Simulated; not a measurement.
We consider spinel CoV₂O₄, described by rVV10 (PAW).

Settings: plane-wave cutoff 520 eV, 12×12×12 k mesh, Fermi–Dirac smearing 0.05 eV, spin-polarised (started from parallel moments, converged to a ferrimagnetic order with V moments opposite to Co), scalar-relativistic PAW data made under PBE.

Pressure at four volumes; x = ln(V/10.619 Å³). One pressure is withheld.

```tsv
V (Å³/atom)	x	P (GPa)
10.194	-0.0408	?
10.407	-0.0202	3.77
10.619	0.0000	0.00
11.044	0.0392	-6.48
```

Q: Pass a parabola P(x) through the three rows shown, estimate the bulk modulus and its pressure derivative near zero pressure, and predict the withheld pressure.

A: Slopes between the rows: (0.00 − (3.77))/(0.0000 − (-0.0202)) = -186.63 and (-6.48 − (0.00))/(0.0392 − (0.0000)) = -165.31 GPa. Their difference over the span 0.0594 is c = 21.32/0.0594 = 358.9 GPa, so P(x) = 3.77 + (-186.63)(x − (-0.0202)) + 358.9 (x − (-0.0202))(x − (0.0000)). At the middle row B = −dP/dx = −[-186.63 + 358.9 × 0.0202] = 179.4 GPa, and B′ = dB/dP = 2c/B = 4.0. At x = -0.0408 the parabola gives 7.92 GPa; the run gives 7.93 GPa. The Birch–Murnaghan fit to the energies at all volumes has B0 = 179 GPa and B′ = 4.0.

Note: the starting moments were assumed, and the magnetic order reached from them was not compared with other orders or taken from measurement; functionals without U or exact exchange can leave correlated insulators metallic, so the missing gap need not be real.
